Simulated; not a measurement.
Cell and atoms of amorphous In$_{9}$Ga$_{9}$Zn$_{9}$O$_{36}$H$_{2}$:

```
CELL_PARAMETERS angstrom
      9.49261     0.00000     0.00000
      0.00000     9.49261     0.00000
      0.00000     0.00000     9.49261
ATOMIC_POSITIONS crystal
  In 0.22165 0.49246 0.70967
  In 0.56931 0.93885 0.44584
  In 0.60250 0.61809 0.59383
  In 0.08031 0.24785 0.45398
  In 0.55644 0.26434 0.10051
  In 0.04478 0.95030 0.13154
  In 0.84448 0.13905 0.90653
  In 0.74000 0.72335 0.16872
  In 0.88834 0.41180 0.19123
  Ga 0.51149 0.55934 0.95784
  Ga 0.96057 0.60061 0.48306
  Ga 0.28998 0.10662 0.25610
  Ga 0.12857 0.57321 0.00790
  Ga 0.92676 0.93259 0.57786
  Ga 0.36863 0.82774 0.66581
  Ga 0.49471 0.26065 0.44921
  Ga 0.46796 0.57462 0.30900
  Ga 0.83535 0.51393 0.82926
  Zn 0.05409 0.79712 0.82535
  Zn 0.21916 0.80739 0.38777
  Zn 0.19010 0.26234 0.99489
  Zn 0.67071 0.83436 0.84598
  Zn 0.79566 0.10251 0.28477
  Zn 0.16840 0.08295 0.76316
  Zn 0.33879 0.83179 0.01915
  Zn 0.77980 0.31380 0.58537
  Zn 0.46402 0.26103 0.76678
  O  0.77959 0.22981 0.10827
  O  0.03815 0.57933 0.81798
  O  0.65617 0.61430 0.81457
  O  0.09596 0.40940 0.10314
  O  0.83511 0.56200 0.02744
  O  0.11824 0.76702 0.02670
  O  0.81540 0.54050 0.60384
  O  0.56323 0.13363 0.30798
  O  0.58665 0.20429 0.61277
  O  0.05835 0.09532 0.95051
  O  0.27115 0.91376 0.20758
  O  0.53646 0.76069 0.01673
  O  0.11114 0.46709 0.50946
  O  0.04594 0.78014 0.51303
  O  0.54342 0.49104 0.15163
  O  0.82672 0.92753 0.14049
  O  0.55434 0.36755 0.90557
  O  0.64132 0.05004 0.86896
  O  0.88897 0.60552 0.30205
  O  0.88004 0.88872 0.76870
  O  0.31086 0.56126 0.92249
  O  0.03907 0.09264 0.60648
  O  0.25812 0.89569 0.81146
  O  0.34847 0.92724 0.49648
  O  0.08737 0.12555 0.26420
  O  0.27449 0.61512 0.31357
  O  0.57014 0.84242 0.65526
  O  0.37170 0.63427 0.62897
  O  0.53062 0.45261 0.45167
  O  0.25842 0.27585 0.77912
  O  0.35456 0.17920 0.08574
  O  0.85307 0.32093 0.78028
  O  0.58959 0.72739 0.35408
  O  0.78725 0.97263 0.44936
  O  0.30595 0.23023 0.41063
  O  0.86297 0.28698 0.39373
  H  0.22675 0.54535 0.37643
  H  0.62696 0.07184 0.76814
```

These are PBE, scalar-relativistic without spin-orbit coupling (plane waves to 420 eV, PAW) values and carry that method's errors. Neutral PBE cell, relaxed on the zone centre alone; sampling for pressure and energy: a 2×2×2 Γ-centred mesh; Fermi-Dirac width 0.02 eV; no spin polarisation. The usual formal charges leave 2 electrons over, so the level spacing at the Fermi energy parts defect or band states and needn't be the band gap.

Preparation: random packing, a CHGNet melt and quench, and a DFT relaxation. O atoms were pushed apart under 1.9 Å during the dynamics, to hinder bonds among them. The hot cell started wider than the set density and was brought back towards it in steps. It is the lowest in DFT energy of 2 quenches. It is a model cell: composition and starting density were chosen by hand, and all elements were melted together. No dispersion term was used. Its density started from a set value of 5.64 and ended at 5.49 g/cm³. Cooling (nominally 280 K/ps over its main leg) ran many orders faster than in experiment, which tends to leave more defects and strain. Values belong to this one cell and scatter from quench to quench. The volume was free in the relaxation, at fixed shape.

Task: Give the pressure, the energy against reference phases and the spacing of the highest filled and lowest empty levels.

Result: 
```json
{
  "Pressure on a 2×2×2 Γ-centred mesh": "0.10 GPa",
  "Largest force and stress component on that mesh (the relaxation ran on the zone centre alone)": "0.12 eV/Å and 1.0 GPa",
  "Energy relative to spinel ZnGa2O4 + bixbyite In2O3 + wurtzite ZnO + H2 gas (lowest mix at this level among the phases computed, not always the ambient ones)": "0.150 eV/atom",
  "Level spacing at the Fermi energy on a 2×2×2 Γ-centred mesh (PBE)": "within the smearing (under twice its width)"
}
```

Task: At PBE and the zone centre, how localised are the states just below and above the Fermi level (participation number: the atoms over which a state spreads)?

Result: The highest filled state is spread over 59.3 atoms' worth, largest on In8, with weights by element (charge in smoothed Voronoi cells) O 0.49, In 0.22, Zn 0.16. The lowest empty state is spread over 24.5 atoms' worth, largest on In1, with weights by element (charge in smoothed Voronoi cells) O 0.57, In 0.27, Zn 0.13.

The spare electrons fill defect levels or the bottom of the conduction band, and on the 2×2×2 mesh the levels at the Fermi energy are partly filled.

Bonds are counted up to In-In 3.12 Å, In-Ga 2.90 Å, In-Zn 2.90 Å, In-O 2.60 Å, In-H 2.08 Å, Ga-Ga 2.68 Å, Ga-Zn 2.68 Å, Ga-O 2.32 Å, Ga-H 1.84 Å, Zn-Zn 2.68 Å, Zn-O 2.40 Å, Zn-H 1.84 Å, O-O 1.58 Å, O-H 1.16 Å, H-H 0.90 Å. Two cations that share two anions don't count as bonded, nor two that share one unless they lie closer than In-In 3.04 Å, In-Ga 2.82 Å, In-Zn 2.82 Å, Ga-Ga 2.61 Å, Ga-Zn 2.61 Å, Zn-Zn 2.61 Å.
